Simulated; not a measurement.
## Hf_Mo in monolayer 1H MoS2

All values below come from PBE, PAW (plane waves to 420 eV). Details: 108-site cell; Γ-point k-points; start: the Mo site; no spin–orbit coupling; zone-centre errors of half an eV possible.

Neighbours after relaxation, in Å: of the Hf atom: S 2.51, S 2.51, S 2.51, S 2.51, S 2.51, S 2.51.

Formation energies E_f are those of the neutral cell. Chemical conditions: Mo-rich (Δμ(Mo) = 0.00 eV, Δμ(Hf) = -2.06 eV, bounded by HfS2 (P-3m1); only phases computed here count, gases as isolated molecules at 0 K); S-rich (Δμ(Mo) = -2.70 eV, Δμ(Hf) = -4.80 eV, bounded by HfS3 (P2_1/m); only phases computed here count, gases as isolated molecules at 0 K). Reference phases: Hf: hcp Hf, Mo: bcc Mo.

```csv
charge,moment (μB),point group,largest move off a lattice site (Å),"E_f, Mo-rich (eV)","E_f, S-rich (eV)"
0,not spin-polarised,D3h,0.13,1.90,1.94
```

Point groups are those of the whole cell at tolerances of 0.03 and 0.1 Å ("near" where only the looser one holds); none is given for unsettled states.

All states together cost about 40 core-minutes (a rough figure).
